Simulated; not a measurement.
Band edges of wurtzite ZnS (P6_3mc) under biaxial stress in the basal plane

Cell and atoms are relaxed with PBEsol to each stress (compression positive); bands and masses by PBEsol with spin-orbit coupling, rigid bands (plane waves, PAW). Strains are changes of length against the unloaded cell.

```
CELL_PARAMETERS angstrom
      3.78211     0.00000     0.00000
     -1.89106     3.27541     0.00000
      0.00000     0.00000     6.20778
ATOMIC_POSITIONS crystal
  Zn 0.33333 0.66667 0.00041
  Zn 0.66667 0.33333 0.50041
  S  0.33333 0.66667 0.37459
  S  0.66667 0.33333 0.87459
```

| stress (GPa) | strain c (%) | strain basal x (%) | gap (eV) | mₑ* c | mₑ* basal x | mₕ* c | mₕ* basal x |
|---|---|---|---|---|---|---|---|
| -2.00 | -0.80 | 1.32 | 2.097 | 0.170 | 0.183 | 0.99 | 1.28 |
| 0 | 0 | 0 | 2.136 | 0.166 | 0.192 | 1.52 | 1.03 |
| 1.00 | 0.39 | -0.63 | 2.141 | 0.163 | 0.196 | 1.55 | 0.97 |
| 2.00 | 0.77 | -1.23 | 2.139 | 0.159 | 0.20 | 1.56 | 0.95 |

c is the normal of the loaded plane; basal y strains as basal x. Masses are conductivity masses at 300 K in electron masses.

Problem. From the two loads next to zero, find the biaxial modulus and the ratio of out-of-plane to in-plane strain.

Solution. Between -2.00 and 1.00 GPa the strain along basal x changes by -1.95 % and that along c by 1.19 %. The modulus is 3.00/0.0195 = 154 GPa and the ratio of the strains -0.61 (PBEsol, atoms relaxed).

Problem. How fast does the gap move on either side of zero load?

Solution. Under tension, (2.097 − 2.136) eV over -2.00 GPa = 20 meV/GPa, or about -3.0 eV per unit strain; under compression, (2.139 − 2.136) eV over 2.00 GPa = 1.5 meV/GPa, or about -0.2 eV per unit strain. The two slopes part by 18 meV/GPa; gaps are resolved to about 0.01 eV, which allows 10 meV/GPa, so they differ.

Problem. Take the carrier density and the relaxation time as fixed, so that ρ ∝ m*. What gauge factor (Δρ/ρ)/ε follows for current along basal x at the loads next to zero?

Solution. holes at -2.00 GPa: (1.28/1.03 − 1)/0.0132 ≈ 18. These are means over a finite load; the small-strain gauge factor differs, most where the load has already emptied the upper valleys or bands. Carriers and loads whose mass moves by under 12 % aren't resolved and aren't listed. The change of shape, which adds a term of order 1 to 2, and that of the scattering between valleys or bands are left out.

Masses are those of dilute carriers in rigid bands with one relaxation time, without polarons. Third decimals of gaps are kept for the arithmetic. Every relaxation keeps the wurtzite phase (space group P6_3mc under this load), so a transition, a distortion that breaks the symmetry or fracture can't show.

ZnS (P6_3mc) is not the form stable at room temperature and pressure; it is a metastable, high-pressure, high- or low-temperature or hypothetical form.
